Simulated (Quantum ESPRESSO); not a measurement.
Worked example: self-consistent single point of GaN (P6_3mc, 4 atoms in the cell) in Quantum ESPRESSO.

Method: PBEsol, GBRV 1.5 ultrasoft (PBESOL) pseudopotentials (plane waves; Quantum ESPRESSO).

```
CELL_PARAMETERS angstrom
      3.19720     0.00000     0.00000
     -1.59860     2.76886     0.00000
      0.00000     0.00000     5.20700
ATOMIC_POSITIONS crystal
  Ga 0.66667 0.33333 0.59120
  Ga 0.33333 0.66667 0.09120
  N  0.66667 0.33333 0.96880
  N  0.33333 0.66667 0.46880
```

Reference input (self-consistent single point, DFT, PBE, plane waves, GBRV 1.5 ultrasoft (PBE) pseudopotentials): ecutwfc = 50 Ry; ecutrho = 250 Ry; occupations = smearing; smearing = fermi-dirac; degauss = 0.0036749 Ry; potentials = {Ga: ga_pbe_v1.4.uspp.F.UPF, N: n_pbe_v1.2.uspp.F.UPF}; K_POINTS = automatic 6 6 4 0 0 0; conv_thr = 1e-10 Ry. This run's input differs from it in these lines:

```diff
@@ -24,4 +24,4 @@
 ATOMIC_SPECIES
-Ga    69.7230  ga_pbe_v1.4.uspp.F.UPF
-N     14.0070  n_pbe_v1.2.uspp.F.UPF
+Ga    69.7230  ga_pbesol_v1.4.uspp.F.UPF
+N     14.0070  n_pbesol_v1.2.uspp.F.UPF
 ATOMIC_POSITIONS alat
```

Output, abridged:

```
     Self-consistent Calculation

     iteration #  1     ecut=    50.00 Ry     beta= 0.70

     total energy              =    -863.92217018 Ry
     estimated scf accuracy    <      10.52851765 Ry

     iteration #  2     ecut=    50.00 Ry     beta= 0.70

     total energy              =    -868.87612526 Ry
     estimated scf accuracy    <      10.31908847 Ry

     iteration #  3     ecut=    50.00 Ry     beta= 0.70

     total energy              =    -870.34851580 Ry
     estimated scf accuracy    <       0.50437230 Ry

   [... 6 blocks of this kind left out ...]

     iteration # 10     ecut=    50.00 Ry     beta= 0.70

     total energy              =    -870.34129787 Ry
     estimated scf accuracy    <          9.5E-10 Ry

     iteration # 11     ecut=    50.00 Ry     beta= 0.70
     End of self-consistent calculation

     the Fermi energy is    11.5267 ev

!    total energy              =    -870.34129787 Ry
     estimated scf accuracy    <          1.0E-11 Ry
     smearing contrib. (-TS)   =      -0.00000000 Ry
     internal energy E=F+TS    =    -870.34129787 Ry

     convergence has been achieved in  11 iterations

     Forces acting on atoms (cartesian axes, Ry/au):

     atom    1 type  1   force =    -0.00000000   -0.00000000    0.00199557
     atom    2 type  1   force =     0.00000000   -0.00000000    0.00199557
     atom    3 type  2   force =    -0.00000000   -0.00000000   -0.00199557
     atom    4 type  2   force =     0.00000000   -0.00000000   -0.00199557

     Total force =     0.003991     Total SCF correction =     0.000001

          total   stress  (Ry/bohr**3)                   (kbar)     P=      -23.05
  -0.00014748  -0.00000000   0.00000000          -21.69       -0.00        0.00
  -0.00000000  -0.00014748  -0.00000000           -0.00      -21.69       -0.00
   0.00000000   0.00000000  -0.00017521            0.00        0.00      -25.77

   JOB DONE.
```

The run converged in 11 iterations. Against the reference run the pressure goes from 3.67 to -2.31 GPa, the largest force moves little (0.053 to 0.051 eV/Å) and the gap on the mesh goes from 1.875 to 1.815 eV.

The starting cell comes from a database of published, mostly measured structures (it also holds non-ambient and calculated ones), without a prior relaxation at this level.

Cost on one core of a shared machine: roughly 30 s.
